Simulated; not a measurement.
**A computed series for hypothetical rock salt YSi: response to strain**

Take YSi in the rock salt structure (space group Fm-3m, No. 225; a hypothetical phase, not in the database extracts checked) as the base.

```xyz
2
Lattice="0.0000 2.9172 2.9172 2.9172 0.0000 2.9172 2.9172 2.9172 0.0000" Properties=species:S:1:pos:R:3 pbc="T T T"
Si     0.0000     0.0000     0.0000
Y      2.9172     2.9172     2.9172
```

Cartesian axes are those of the cell as printed.

Strains are applied to the cell and any free atomic positions relax; under biaxial strain the out-of-plane vector relaxes too; under stress the whole cell relaxes.

Method: r2SCAN (plane waves to 500 eV, PAW, no SOC).

Notes on the quantities. pressure: mean of the normal stresses, compression positive; energy relative to the base: free energy F.

```tsv
change	pressure	volume per atom	energy relative to the base
base	0.0 GPa	24.83 Å³	0 meV/atom
biaxial strain +3.28 %, plane normal [001], relaxed out of plane	-3.2 GPa	26.26 Å³	+27 meV/atom
biaxial strain −0.60 %, plane normal [111], relaxed out of plane	0.0 GPa	24.83 Å³	0.0 meV/atom
biaxial strain +0.39 %, plane normal [111], relaxed out of plane	0.0 GPa	24.82 Å³	0.0 meV/atom
isotropic strain −1.88 %	___	23.45 Å³	___
isotropic strain +5.73 %	-8.4 GPa	29.34 Å³	+134 meV/atom
uniaxial strain ε_xx = −0.16 %	0.1 GPa	24.79 Å³	0.0 meV/atom
uniaxial stress, 5 GPa compression along x	–	24.30 Å³	+10 meV/atom
tensor shear ε_yz = −0.67 %	0.0 GPa	24.82 Å³	0.0 meV/atom
uniaxial stress, 8 GPa compression along x	–	24.04 Å³	+24 meV/atom
```

### Question
What belongs in the blanks?

### Answer

- isotropic strain −1.88 %, pressure: 4.3 GPa
- isotropic strain −1.88 %, energy relative to the base: +18 meV/atom

Without a gap, meshes like the base's 14×14×14 leave anisotropic stresses uncertain by several tenths of a GPa, and small strain energies with them. Stability under load was not tested beyond the relaxation. All final runs are without spin polarisation. An odd electron count without spin: YSi. YSi has a high density of states at the Fermi level and may be magnetic at this level.

The program is a code for electronic structure.
